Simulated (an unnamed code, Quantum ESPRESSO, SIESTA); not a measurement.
## One structure in several programs: CoO (R3m, 4 atoms in the cell)

Self-consistent single point, at a second geometry (lattice scaled by 0.98). First geometry:

```
CoO
1.0
    1.62689     0.93929     5.21199
   -1.62689     0.93929     5.21199
    0.00000    -1.87858     5.21199
Co O
2 2
Direct
  0.99949   0.99949   0.99949
  0.49950   0.49950   0.49950
  0.37550   0.37550   0.37550
  0.87553   0.87553   0.87553
```
Moments meant for the start (each program seeds them in its own way; μB, in the order of the atoms Co Co O O): 3.0 3.0 0.0 0.0.

Shared settings, as the unnamed code writes them: kpoints.mp_grid.grid = 8 8 8; scf.occupations.method = fermi_dirac; scf.occupations.width = 0.05 eV. Potentials and cutoffs stand in the table.

```
code                                                                                                                                 model  ΔF from the first geometry (meV/atom)  pressure (GPa)  largest force (eV/Å)  size of the net moment (μB/atom)       cutoff
----------------  ------------------------------------------------------------------------------------------------------------------------  -------------------------------------  --------------  --------------------  --------------------------------  -----------
Quantum ESPRESSO                                                                       LDA (PZ), GBRV 1.5 ultrasoft (LDA) pseudopotentials                                  -67.8          -12.94                 0.242                              1.38        50 Ry
SIESTA            LDA PW92, numerical atomic orbitals DZP, PseudoDojo LDA standard norm-conserving potentials (rewritten from UPF to PSML)                                  -87.5          -17.41                     –                              1.28  grid 300 Ry
unnamed                                                                                                LDA (PW92), PAW files made with PBE                                  -86.2          -17.41                 0.015                              0.00      default
```

Size of the force on each atom (eV/Å): Sizes of forces hide their directions.

```json
[
 {"code": "Quantum ESPRESSO", "Co1": "0.240", "Co2": "0.236", "O3": "0.235", "O4": "0.242"},
 {"code": "unnamed code", "Co1": "0.010", "Co2": "0.014", "O3": "0.015", "O4": "0.008"}
]
```

A dash marks a value that a program does not give, or that is left out as unsure.

The rows compare two magnetic states: Quantum ESPRESSO and SIESTA stayed ferromagnetic, while the unnamed code ended antiferromagnetic at both geometries (here with Co moments of about +1.86 and -1.86 μB). Differences in energy, pressure and forces therefore can't be put down to the programs alone.

On the unnamed code's run: the magnetic order is the one reached from the typed start; others were not searched systematically. The program warned that a starting moment was not kept.

The spread over the programs that give each value: ΔF from the first geometry within 19.7 meV/atom; pressure within 4.47 GPa; largest force within 0.227 eV/Å; size of the net moment within 1.38 μB/atom.

SIESTA uses small atom-centred bases, whose incompleteness enters pressures, forces and empty levels differently from a plane-wave cutoff. The unnamed code's pressure is given at a fixed set of plane waves, as the other plane-wave codes print theirs; with its correction for the finite basis it is -16.82 GPa (the shift of 0.59 GPa shows how far the cutoff is from converged). The same LDA comes in different parametrisations, which differ slightly.

The starting cell is a slightly distorted zinc-blende-like form with fourfold-coordinated Co, not the usual rock-salt CoO. It comes from a database of computed structures (which also holds hypothetical and non-ambient phases and stackings), without a prior relaxation at this level. Its lattice was rescaled by a random factor within 2.5 % of one. For this run, on top of that: lattice scaled by 0.98.

Keys are those of the unnamed code.
